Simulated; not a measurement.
Starting structure for the (111) surface of silicon, C on one of 1 atoms under the surface, H on every dangling bond (bottom of the slab: built like the top, H on every dangling bond, free).

```yaml
crystal:
  lattice:
    - [3.86787, 0.00000, 0.00000]
    - [-1.93394, 3.34968, 0.00000]
    - [0.00000, 0.00000, 29.50000]
  atoms:
    - { symbol: Si, position: [0.00000, 0.00000, 0.32604] }
    - { symbol: Si, position: [0.33333, 0.66667, 0.35280] }
    - { symbol: Si, position: [0.33333, 0.66667, 0.43309] }
    - { symbol: Si, position: [0.66667, 0.33333, 0.45985] }
    - { symbol: Si, position: [0.66667, 0.33333, 0.54015] }
    - { symbol: Si, position: [0.00000, 0.00000, 0.56691] }
    - { symbol: C, position: [0.00000, 0.00000, 0.64720] }
    - { symbol: Si, position: [0.33333, 0.66667, 0.67396] }
    - { symbol: H, position: [0.00000, 0.00000, 0.27587] }
    - { symbol: H, position: [0.33333, 0.66667, 0.72413] }
```

Calculation: PBE (plane waves to 420 eV, PAW).

Slab: 10 atoms, 13.2 Å thick at the start with caps and adatoms (thin: gaps and levels are the slab's own); k 9x9x1, smearing 0.025 eV, dipole-corrected; 2 atoms held, the rest relaxed; symmetry of the start imposed; no spin (no spin-polarised run to compare, though such a face may carry moments), no spin-orbit, no U. Held atoms (counted from 1): 4, 5.

Problem. Which atoms move most when this structure relaxes, how far, and what energy is gained?

Solution. the energy falls by 1.22 eV; 1 C–Si bonds formed. In PBE it lies 0.32 eV a 1x1 cell over the lowest computed structure of the same composition (C on one of 1 surface atoms, H on every dangling bond). Moves over a fifth of the largest (Å, atoms counted from 1):

```json
[
 {"atom": "Si8", "Δx": "0.00", "Δy": "0.00", "Δz": "-0.68"},
 {"atom": "H10", "Δx": "0.00", "Δy": "0.00", "Δz": "-0.66"},
 {"atom": "C7", "Δx": "0.00", "Δy": "0.00", "Δz": "-0.42"}
]
```

Path of the relaxation:

| step | E − E_final (eV) | largest force component (eV/Å) |
|---|---|---|
| 1 | 1.217 | 3.227 |
| 2 | 0.605 | 1.336 |
| 3 | 0.245 | 1.304 |
| 4 | 0.040 | 0.385 |
| 5 | 0.001 | 0.159 |
| 6 | 0.000 | 0.015 |
| 7 | 0.000 | 0.015 |
